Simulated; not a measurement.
A periodic model of silicon, C on a Si site: The frame is taken from a snapshot of dynamics held at 600 K (mean kinetic temperature of the stretch 469 K), run with the CHGNet potential and a short-range wall. The name is that of the starting crystal, which the dynamics can distort; the cell is held at a set size, which can lie a per cent or two off the relaxed lattice, and any defect was built in by hand and is neutral. The stretch lasted under a few ps.

```xyz
64
Lattice="10.8542 0.0000 0.0000 0.0000 10.8542 0.0000 0.0000 0.0000 10.8542" Properties=species:S:1:pos:R:3 pbc="T T T"
Si     0.0078     0.2252     2.6527
Si     1.2992     4.1090     1.4855
Si    10.7607     2.8045     0.1523
Si     1.4232     1.4484     3.9649
Si     2.5950     0.2289    10.7009
Si     4.3261     4.0112     3.8781
Si     2.8503     2.7345     2.5594
Si     4.0849     1.3937     1.1498
Si    10.8244     0.0276     8.3902
Si     1.7354     3.9244     6.7435
Si     0.0023     2.6203     5.4820
Si     1.3034     1.5105     9.4705
Si     2.5238     0.0655     5.4370
Si     4.3074     3.8433     9.7241
Si     3.0655     2.7038     8.2732
Si     4.0601     1.3589     6.7342
Si    10.8284     5.3630     2.8029
Si     1.2657     9.5931     1.2918
Si     0.0950     8.3811    10.7382
Si     1.4360     6.9119     4.0554
Si     2.9007     5.0355     0.0989
Si     3.9562     9.4963     4.1716
Si     2.6789     8.2951     2.6799
Si     3.9519     6.7716     1.4232
Si    10.7827     5.2815     8.2497
Si     1.3220     9.6548     6.9621
Si    10.7724     8.1817     5.4570
Si     1.6281     6.4512     9.4634
Si     2.9466     5.5720     5.0693
Si     3.9869     9.6012     9.4358
Si     2.7641     7.9985     7.9976
Si     4.3602     6.7665     6.6976
Si     5.2100    10.6623     2.7749
Si     6.4834     3.7139     1.0404
C      5.2456     2.5945     0.0860
Si     6.4588     1.3789     4.0539
Si     8.0643     0.2174    10.7752
Si     9.4581     4.0398     4.0636
Si     7.8506     2.7056     2.6523
Si     9.3161     1.4575     1.4625
Si     5.4631     0.0110     8.1339
Si     6.6860     4.0901     6.7447
Si     5.3878     2.6708     5.5407
Si     6.5124     1.5023     9.5320
Si     8.1146     0.0561     5.3584
Si     9.3411     4.1087     9.6702
Si     7.9863     2.8272     8.2218
Si     9.4199     1.4206     7.0344
Si     5.3759     5.2981     2.5071
Si     6.8050     9.3282     1.3955
Si     5.3515     8.1254    10.8071
Si     6.7985     6.6849     3.8484
Si     8.0634     5.4182     0.3570
Si     9.5196     9.6719     4.1535
Si     8.3335     8.0306     2.6379
Si     9.8965     6.6878     1.2888
Si     5.5833     5.2924     8.3190
Si     6.7919     9.5896     6.8438
Si     5.6244     8.2606     5.3377
Si     6.9436     6.9569     9.5985
Si     8.0540     5.3700     5.4076
Si     9.4402     9.5044     9.5105
Si     8.1830     8.0997     8.1727
Si     9.4791     6.5512     6.6754
```

All values below come from PBE, scalar-relativistic without spin-orbit coupling (plane waves to 420 eV, PAW). Sampling: a 2×2×2 Γ-centred mesh; Fermi-Dirac width 0.01 eV; collinear spin, started from moments on atoms next to the defect (it ended at a net 0.0 μB; no other start was tried, so the spin state can be metastable).

Task: What static pressure (without the ions' kinetic part) does the frame have on this sampling and cutoff?

Result: 0.96 GPa

Task: Give the forces on the atoms.

Result: 
| atom | Fx | Fy | Fz |
|---|---|---|---|
| Si1 | -0.52 | -1.51 | 0.42 |
| Si2 | 0.64 | -0.97 | -0.53 |
| Si3 | 0.05 | -0.42 | -0.58 |
| Si4 | -0.18 | 0.38 | 0.23 |
| Si5 | 0.73 | -2.04 | 0.96 |
| Si6 | -2.08 | -0.77 | 1.90 |
| Si7 | -0.43 | 0.03 | 0.89 |
| Si8 | 1.06 | -0.13 | 0.29 |
| Si9 | -0.18 | 0.59 | -1.50 |
| Si10 | -1.46 | 1.53 | -0.39 |
| Si11 | 0.48 | 0.63 | 0.32 |
| Si12 | -0.42 | 1.64 | 0.03 |
| Si13 | 0.92 | -0.20 | 0.19 |
| Si14 | 1.67 | -0.64 | 0.53 |
| Si15 | -2.30 | -0.52 | -0.77 |
| Si16 | -0.38 | -1.52 | 0.60 |
| Si17 | 1.29 | 0.94 | 1.18 |
| Si18 | 1.25 | 1.65 | 0.81 |
| Si19 | 0.46 | -3.39 | -0.42 |
| Si20 | -1.60 | 0.01 | -0.21 |
| Si21 | -1.46 | 2.63 | 0.56 |
| Si22 | -0.53 | -0.39 | 1.07 |
| Si23 | -0.46 | -0.50 | -0.40 |
| Si24 | 0.41 | -0.08 | -1.12 |
| Si25 | 1.29 | -0.20 | -0.98 |
| Si26 | -0.46 | -1.79 | -0.67 |
| Si27 | 0.81 | 0.13 | 0.62 |
| Si28 | -1.02 | 1.40 | -0.22 |
| Si29 | 0.57 | -1.44 | 2.29 |
| Si30 | -0.16 | -1.08 | 0.03 |
| Si31 | 0.37 | 0.56 | 0.55 |
| Si32 | -0.82 | -0.29 | 0.04 |
| Si33 | 1.49 | 1.53 | -1.92 |
| Si34 | 0.08 | 1.06 | 0.90 |
| C35 | 1.13 | -0.33 | -1.55 |
| Si36 | 1.83 | -1.26 | -0.32 |
| Si37 | -0.54 | -1.61 | 0.82 |
| Si38 | -0.89 | -0.88 | 0.40 |
| Si39 | 0.06 | 0.41 | 0.97 |
| Si40 | 0.67 | -0.35 | -0.97 |
| Si41 | -1.35 | 0.34 | -0.06 |
| Si42 | 0.93 | -0.35 | 0.42 |
| Si43 | -0.24 | 1.13 | -1.07 |
| Si44 | 0.01 | 0.73 | 1.27 |
| Si45 | -0.98 | 1.44 | 1.54 |
| Si46 | -0.02 | 0.27 | -0.11 |
| Si47 | 0.07 | 0.02 | 0.27 |
| Si48 | 0.16 | -0.82 | -1.40 |
| Si49 | 1.61 | 1.09 | -1.06 |
| Si50 | -0.18 | 1.28 | -0.40 |
| Si51 | -0.48 | 0.48 | 0.45 |
| Si52 | 0.47 | 0.47 | 0.52 |
| Si53 | 0.05 | 0.29 | -1.84 |
| Si54 | 0.55 | -1.30 | -1.75 |
| Si55 | 0.48 | 0.40 | 0.32 |
| Si56 | -2.04 | 1.48 | -0.25 |
| Si57 | -0.29 | 1.76 | 0.15 |
| Si58 | 1.60 | -0.70 | -0.64 |
| Si59 | -0.54 | -1.09 | -0.12 |
| Si60 | -1.15 | -2.43 | 0.98 |
| Si61 | -0.46 | -0.03 | -1.16 |
| Si62 | -1.03 | 0.65 | 0.40 |
| Si63 | 0.72 | 0.39 | -2.01 |
| Si64 | 0.71 | 1.70 | 1.52 |
(forces in eV/Å)
